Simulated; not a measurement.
The starting structures come from a database of crystals and need not be the phases stable at ambient conditions.

By LDA and PBEsol, the system below comes out a metal.

Here is the system:

```yaml
crystal:
  lattice:
    - [3.34350, 0.00000, 0.00000]
    - [0.00000, 6.61585, 0.00000]
    - [0.00000, 0.00000, 6.61585]
  atoms:
    - { symbol: Si, position: [0.00000, 0.63400, 0.13400] }
    - { symbol: Si, position: [0.00000, 0.36600, 0.86600] }
    - { symbol: Si, position: [0.00000, 0.13400, 0.36600] }
    - { symbol: Si, position: [0.00000, 0.86600, 0.63400] }
    - { symbol: W, position: [0.00000, 0.50000, 0.50000] }
    - { symbol: W, position: [0.00000, 0.00000, 0.00000] }
    - { symbol: W, position: [0.50000, 0.15984, 0.65984] }
    - { symbol: W, position: [0.50000, 0.84016, 0.34016] }
    - { symbol: W, position: [0.50000, 0.65984, 0.84016] }
    - { symbol: W, position: [0.50000, 0.34016, 0.15984] }
```

Space group of this cell: P4/mbm. The cell is taken as given; by PBEsol its mean pressure is -7.7 GPa.

The current runs along the normal of the first two printed vectors. This is the (100) plane in the standard setting, whose c axis is the first printed vector. G/A is the ballistic conductance of the perfect crystal per area. All runs by the program, plane waves and PAW, without spin-orbit coupling; the base is PBEsol.

```
run                                                      mean pressure (GPa)  G/A, both spins (10¹⁵ S/m²)
-------------------------------------------------------  -------------------  ---------------------------
base                                                                    -7.7                         0.64
all lengths scaled by 0.98                                               8.8                          ___
all lengths scaled by 1.02                                             -20.0                         0.61
lda in place of pbesol                                                 -12.2                         0.64
lengths across the current scaled by 0.98, ions clamped                  2.7                          ___
lengths across the current scaled by 1.02, ions clamped                -16.1                         0.63
lengths along the current scaled by 0.97, ions clamped                   0.5                          ___
lengths along the current scaled by 1.03, ions clamped                 -14.3                         0.61
```

Task: Complete the blanks.

Result: 
- all lengths scaled by 0.98, G/A, both spins (10¹⁵ S/m²): 0.66
- lengths across the current scaled by 0.98, ions clamped, G/A, both spins (10¹⁵ S/m²): 0.65
- lengths along the current scaled by 0.97, ions clamped, G/A, both spins (10¹⁵ S/m²): 0.66
